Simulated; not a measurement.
A calculation on HgF (mercury(I) fluoride, built of Hg₂F₂ units; I4/mmm, No. 139) returned lattice constant a 3.679 Å, lattice parameter c 10.880 Å, equilibrium volume per atom 18.41 Å³/atom.

Question: Which level of theory produced these numbers?
(A) PBEsol
(B) PBE-D3(BJ)
(C) PBE-D4
(D) LDA

Answer: A, PBEsol

The others give: PBE-D4 3.750 Å, 10.943 Å, 19.24 Å³/atom; LDA 3.536 Å, 10.886 Å, 17.02 Å³/atom; PBE-D3(BJ) 3.750 Å, 10.943 Å, 19.24 Å³/atom.

Unless a cell is named, each level is at its own relaxed cell (LDA 17.02, PBE-D3(BJ) 19.24, PBEsol 18.41 Å³/atom), except that PBE-D4 is at the PBE-D3(BJ) cell, where its own stress is already close to zero. Their exact agreement therefore doesn't show that the two dispersion corrections give identical cells.

Caveats: the relaxation could not lower the start's symmetry, so the cell can be a saddle point above a distorted one (PBE-D4, LDA, PBE-D3(BJ), PBEsol). The program's density-functional and Hartree–Fock values are scalar-relativistic unless marked +SOC, with PAW data made under PBE.
